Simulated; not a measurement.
**GaP (I-4m2): band-structure transport figures**

Input:

```xyz
2
Lattice="-2.4196 2.4196 1.3634 2.4196 -2.4196 1.3634 2.4196 2.4196 -1.3634" Properties=species:S:1:pos:R:3 pbc="T T T"
Ga     0.0000     2.4196     0.4502
P      0.0000     0.0000     2.4952
```

The numbers are results of r2SCAN, rigid bands (plane waves, PAW, scalar-relativistic), not measurements. Condition of this run: functional r2SCAN on the same cell. How the cell was made: cell and atoms relaxed with PBEsol.

| Quantity | Value |
|---|---|
| density of states at the Fermi level | 0.591 states/(eV·cell), both spins |
| bare Sommerfeld coefficient | 0.70 mJ/(mol of atoms·K²) |
| Drude plasma energy | 9.1 (x), 9.1 (y), 10.6 (z) eV |
| root-mean-square Fermi velocity | 1.4e6 m/s |
| resistivity times τ | 5.9 (x), 5.9 (y), 4.3 (z) ×10⁻²² Ω·m·s |

A metal at this level (no band gap); rigid bands, thermally averaged at 300 K, both spins. Spin-orbit coupling is left out. τ is one relaxation time for all states.

GaP (I-4m2) is not the form stable at room temperature and pressure; it is a metastable, high-pressure, high- or low-temperature or hypothetical form.
